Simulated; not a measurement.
NH3 on the 1x1 (111) surface of fcc Pt, one in a 2x2 cell, energies for each (27.3 Å²). Energies are against NH3(g), without zero-point or thermal terms; each row is named by its start.

Computed with PBE (plane waves to 420 eV, PAW).

Slab: 20 atoms, 6.9 Å thick at the start under the adsorbate (thin: gaps and levels are the slab's own); k 6x6x1, smearing 0.1 eV, dipole-corrected; 8 atoms held, the rest relaxed; each run with such symmetry as its start has; no spin, no spin-orbit, no U, no dispersion correction.

A negative adsorption energy means that the adsorbate is more stable on the surface than in its reference. Starts that drift may end in the same place. Heights count from the host atoms within 0.3 Å of the top one.

```json
[
 {"starting site": "top Pt", "E_ads (eV)": "-0.61", "height (Å)": "2.20", "nearest host atom (Å)": "Pt 2.15", "bonded to": "Pt", "Δ work function (eV)": "-3.06", "lateral drift (Å)": "0.0"},
 {"starting site": "hollow Pt-Pt-Pt over Pt at depth 2.3 Å", "E_ads (eV)": "-0.02", "height (Å)": "3.02", "nearest host atom (Å)": "Pt 3.43", "bonded to": "none within bonding distance", "Δ work function (eV)": "-2.09", "lateral drift (Å)": "0.0"},
 {"starting site": "hollow Pt-Pt-Pt over Pt at depth 4.6 Å", "E_ads (eV)": "-0.02", "height (Å)": "3.04", "nearest host atom (Å)": "Pt 3.45", "bonded to": "none within bonding distance", "Δ work function (eV)": "-2.08", "lateral drift (Å)": "0.0"},
 {"starting site": "bridge Pt-Pt (span 2.8 Å)", "E_ads (eV)": "-0.61", "height (Å)": "2.20", "nearest host atom (Å)": "Pt 2.15", "bonded to": "Pt", "Δ work function (eV)": "-3.06", "lateral drift (Å)": "1.4"}
]
```
